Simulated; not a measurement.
The cell is built on a prototype and need not be the phase stable at ambient conditions.

By PBEsol, the system below comes out a metal.

```xyz
5
Lattice="3.7472 0.0000 0.0000 0.0000 3.7472 0.0000 0.0000 0.0000 3.7472" Properties=species:S:1:pos:R:3 pbc="T T T"
Ga     0.0000     0.0000     0.0000
C      1.8736     1.8736     1.8736
Ni     0.0000     1.8736     1.8736
Ni     1.8736     1.8736     0.0000
Ni     1.8736     0.0000     1.8736
```

Space group of this cell: Pm-3m, anti-perovskite. The cell was relaxed by PBE-D3(BJ); by PBEsol its mean pressure is -2.4 GPa.

Signs of the converged moments (0: under 0.4 μB), in the order of the atoms: 0 0 0 0 0.

The current flows along the normal of the first two printed cell vectors. No spin-orbit coupling; the value is a mean over 0.1 eV about the Fermi level. The run is spin-polarised; it started from parallel moments on Ni, which vanished, so the result is for a non-magnetic state. Other magnetic orders were not tried.

Question: Estimate the ballistic conductance per area that PBEsol returns for this system.

Answer: 0.59 × 10¹⁵ S/m² for both spins.
